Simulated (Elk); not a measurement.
**Convergence study of the basis cutoff for As (R-3m, 2 atoms in the cell)**

```
As
1.0
    3.69877    -1.88940     0.00000
    3.69877     1.88940     0.00000
    2.73362     0.00000     3.12698
As
2
Cartesian
  2.34755   0.00000   0.72457
  7.83138   0.00000   2.41715
```

Method: PBE, all-electron FP-LAPW, Elk's shipped species files, APW+lo basis with extra local orbitals (Elk).

Base settings: xctype = 20; rgkmax = 7.5; stype = 3; swidth = 0.00367493 Ha; ngridk = 4 4 4; gmaxvr = 14 1/bohr; nxlo = 2; lorbcnd = true; rmtscf = 0.94; lmaxi = 3.

The second cell is the first with its lattice scaled by 0.98.

The mesh stays at the base's, so the ladder's end is converged at best in this setting alone.

Only quantities that move along the ladder and can be compared are tabulated.

The starting cell has typed, rounded lattice constants, without a prior relaxation at this level. Its lattice was rescaled by up to half a per cent. One atom was moved a little off its site on purpose. Values depend on the basis (sphere radii, cutoffs, local orbitals), which need not be converged. Without a gap this mesh is coarse (it stands for a supercell whose shortest vector is 15 Å).

```csv
rgkmax,free energy less the last step's (meV/atom),energy of the compressed cell less the first (meV/atom)
4.44,2147.56,29.26
4.74,1541.33,16.84
5.03,1151.20,20.11
5.3,857.98,13.26
5.56,654.15,42.49
5.81,503.12,11.95
6.27,292.40,23.05
6.71,174.22,25.25
7.12,105.04,24.74
7.5,63.65,26.17
7.87,37.90,26.05
8.22,22.61,26.28
8.71,10.41,26.42
9.19,4.08,26.51
9.92,0.00,26.54
```

Coarsest rgkmax that holds the energy of the compressed cell less the first within 0.2 meV/atom of the last step, with all finer ones: 8.71; the step before is off by 0.25 meV/atom.

Coarsest rgkmax that holds the free energy within 5 meV/atom: not settled: the last two steps still differ by 4.1 meV/atom, over half the tolerance, so the ladder does not show it.
